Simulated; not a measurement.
Consider TiAl (space group P4/mmm, No. 123; a = 2.824 Å, c = 4.075 Å; relaxed with 0.1 eV smearing). Axes: x, y, z lie along a, b, c of the conventional cell.

Computed with DFT with PBE, PAW potentials and a 420 eV plane-wave cutoff, no SOC.

Base values:

* **Pressure**: 0.0 GPa
* **Shortest interatomic distance**: 282.4 pm

One thing is altered: uniaxial strain ε_zz = +1.50 %, all other strain components held at zero, atoms relaxed at fixed cell.

**Question.** What does the calculation give for the pressure after the change?

**Answer.** The pressure (mean of the normal stresses, compression positive) goes from zero to -1.6 GPa.

**Question.** How does this affect the energy relative to the base?

**Answer.** The energy rises by 1.9 meV/atom.

Stability against distortions was not tested. The final runs are not spin-polarised.
